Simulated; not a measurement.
CsCl-type DyRh, treated with PBEsol (PAW).

Settings: plane-wave cutoff 500 eV, 16×16×16 k mesh, Fermi–Dirac smearing 0.1 eV, spin-polarised start, scalar-relativistic PAW data made under PBE.

Cell (relaxed at this level):

```xyz
2
Lattice="3.3594 0.0000 0.0000 0.0000 3.3594 0.0000 0.0000 0.0000 3.3594" Properties=species:S:1:pos:R:3 pbc="T T T"
Dy     0.0000     0.0000     0.0000
Rh     1.6797     1.6797     1.6797
```

Predict the magnetic moment (largest site, within a sphere).


- magnetic moment (largest site, within a sphere): 4.80 μB

The run finds no gap.

Note: the magnetic order was assumed, not searched for or taken from measurement; the 4f shell is treated without U or exact exchange, so its levels and filling can be wrong.

Moments are spin moments.

Spin–orbit coupling is not included.

Static lattice: no zero-point or thermal effects.

Computing time: about 5 core-minutes (a rough figure).

The program is a code for electronic structure.
